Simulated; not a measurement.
Take CaTiO3 in the cubic perovskite structure (space group Pm-3m, No. 221; a = 3.8522 Å; a model cell) as the base.

All numbers come from DFT with r2SCAN, PAW potentials and a 500 eV plane-wave cutoff, without spin-orbit coupling.

Before the change:

| Quantity | Value |
|---|---|
| Volume per atom | 11.43 Å³ |

One thing is altered: full substitution Ca → Ba; the structure is relaxed again.

Tabulated Pauling electronegativity and covalent radius: Ca 1.00, 1.76 Å; Ba 0.89, 2.15 Å.

Task: What happens to the volume per atom?

Result: The volume per atom rises by 1.31 Å³ to 12.74 Å³.

No phonon test of stability was made. All final runs are without spin polarisation. Many cubic perovskites are stable only at high temperature; tilts and polar distortions were not tested. This is not the structure that BaTiO3 has at room temperature and ambient pressure.
